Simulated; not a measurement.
Results of r²SCAN+rVV10 (PAW) for Al2O3 (Pbcn, No. 60, 20 atoms in the cell; start mp-1938; a measured phase of this formula has another space group).

Settings: plane-wave cutoff 560 eV, 6×8×8 k mesh (along the axes of the cell as run), Fermi–Dirac smearing 0.01 eV, scalar-relativistic PAW data made under PBE.

Cell (relaxed at this level):

```
CELL_PARAMETERS angstrom
      7.00679     0.00000     0.00000
      0.00000     4.79038     0.00000
      0.00000     0.00000     4.93066
ATOMIC_POSITIONS crystal
  Al 0.39058 0.25217 0.03117
  Al 0.60942 0.74783 0.96883
  Al 0.10942 0.24783 0.53117
  Al 0.89058 0.75217 0.46883
  Al 0.89058 0.24783 0.96883
  Al 0.10942 0.75217 0.03117
  Al 0.60942 0.25217 0.46883
  Al 0.39058 0.74783 0.53117
  O  0.65411 0.10708 0.10205
  O  0.34589 0.89292 0.89795
  O  0.84589 0.39292 0.60205
  O  0.15411 0.60708 0.39795
  O  0.15411 0.39292 0.89795
  O  0.84589 0.60708 0.10205
  O  0.34589 0.10708 0.39795
  O  0.65411 0.89292 0.60205
  O  0.00000 0.05006 0.25000
  O  0.00000 0.94994 0.75000
  O  0.50000 0.44994 0.75000
  O  0.50000 0.55006 0.25000
```

Question: Predict the band gap.

Answer: 
* **band gap**: 6.58 eV (on the SCF k mesh)

Note: the relaxation could not lower the start's symmetry, so the cell can be a saddle point above a distorted one.

A start named mp-… is a Materials Project structure, which need not be a measured phase.

The program is a code for electronic structure.
